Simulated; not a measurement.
# Effect of uniaxial stress, 0.5 GPa compression along x on TiC

Consider TiC in the rock salt structure (space group Fm-3m, No. 225; a = 4.3278 Å; relaxed with 0.1 eV smearing). Axes: x, y, z lie along the cube axes.

The change: uniaxial stress, 0.5 GPa compression along x, with the cell and atoms free to relax against it.

Calculations: DFT with r2SCAN, PAW potentials and a 500 eV plane-wave cutoff, no spin-orbit coupling. Settings: 23×23×23 k-points, 0.1 eV Fermi–Dirac smearing.

| quantity | base | changed | shift |
|---|---|---|---|
| volume per atom | 10.13 Å³ | 10.13 Å³ | -0.006 Å³ |
| space group | Fm-3m (No. 225) | I4/mmm (No. 139) | – |
| energy relative to the base (free energy F) | 0 meV/atom | 0.0 meV/atom | 0.0 meV/atom |
| band gap | zero | zero | – |
| strain response (xx, yy, zz) | – | (−0.10, +0.02, +0.02) % | – |

Stability under load was not tested beyond the relaxation. All final runs are without spin polarisation.
